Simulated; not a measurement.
Start of a relaxation of (Ga,In)As alloy cell GaInAs2 (zinc blende start), prepared with a machine-learned potential:

```xyz
32
Lattice="-5.9774 5.9771 5.9773 5.9774 -5.9772 5.9774 5.9774 5.9772 -5.9774" Properties=species:S:1:pos:R:3 pbc="T T T"
Ga     5.9490     2.9886    -2.9887
Ga     5.9803     0.0243    -0.0128
In     5.9422    -2.9886     2.9887
Ga     3.0308     6.0185    -3.0300
Ga     0.0029    -0.0243     0.0128
In     2.9827     2.9053    -0.0504
In     2.9360    -0.0530     2.9383
In     6.1081     2.9886     2.9886
Ga     2.9897    -3.0027     6.0125
In     0.0063     5.9407     0.0820
Ga    -0.0526     2.9885     2.9886
In     2.9360     6.0301     3.0390
In     0.0063     0.0364     5.8952
In     2.9827     3.0718     6.0277
Ga    -2.9465     5.9358     3.0299
Ga    -2.9877     3.0026     5.9422
As     1.4958    -1.6681     4.4905
As     7.5471     1.4035     1.4060
As     1.5846     4.5777    -1.5882
As    -1.5784     1.5767     4.4082
As     1.3264     1.5008     1.4991
As     4.4750     4.4861     1.4995
As     4.4750     1.4910     4.4778
As    -4.4076     4.5736     4.5713
As    -1.5784     4.4004     1.5691
As     1.4958     7.6452     1.4868
As     1.3264     4.4763     4.4782
As     4.4878    -4.4832     4.6510
As     1.5846     1.3994     7.5655
As     4.5703     4.5654    -4.3994
As     4.5703     1.4118    -1.5780
As     4.4878    -1.4940     1.3264
```

Calculation: PBE (plane waves to 420 eV, PAW). Spin–orbit coupling is left out. Its k-point mesh 3×3×3, Fermi–Dirac width 0.01 eV.

Held fixed: nothing of the cell; free forces relaxed under 0.03 eV/Å.

Q: What does it relax into, and how much energy is released?

A: The energy falls by 0.078 eV, and the end has space group C2, which the start had and the run cannot lower.

```xyz
32
Lattice="-5.9648 5.9674 5.9645 5.9648 -5.9656 5.9627 5.9648 5.9656 -5.9627" Properties=species:S:1:pos:R:3 pbc="T T T"
Ga     5.9894     2.9828    -2.9813
Ga     5.9660    -0.0208    -0.0741
In     5.9736    -2.9828     2.9813
Ga     3.0296     6.0168    -3.0332
Ga     0.0012     0.0208     0.0741
In     2.9836     2.9379    -0.0529
In     2.9301    -0.0511     2.9354
In     6.0638     2.9837     2.9822
Ga     2.9786    -3.0567     6.0152
In     0.0003     5.9702     0.0453
Ga    -0.1203     2.9837     2.9822
In     2.9301     6.0185     3.0291
In     0.0003    -0.0028     5.9192
In     2.9836     3.0295     6.0174
Ga    -2.9352     5.9162     3.0350
Ga    -2.9862     3.0585     5.9120
As     1.5113    -1.6750     4.4976
As     7.5075     1.3771     1.3986
As     1.5843     4.5860    -1.5824
As    -1.5906     1.5668     4.4171
As     1.3322     1.5353     1.5165
As     4.4544     4.4732     1.5117
As     4.4544     1.4942     4.4527
As    -4.4222     4.5903     4.5658
As    -1.5906     4.4006     1.5473
As     1.5113     7.6424     1.4668
As     1.3322     4.4321     4.4480
As     4.4929    -4.4778     4.6335
As     1.5843     1.3814     7.5468
As     4.5674     4.5475    -4.3752
As     4.5674     1.4181    -1.5874
As     4.4929    -1.4878     1.3291
```
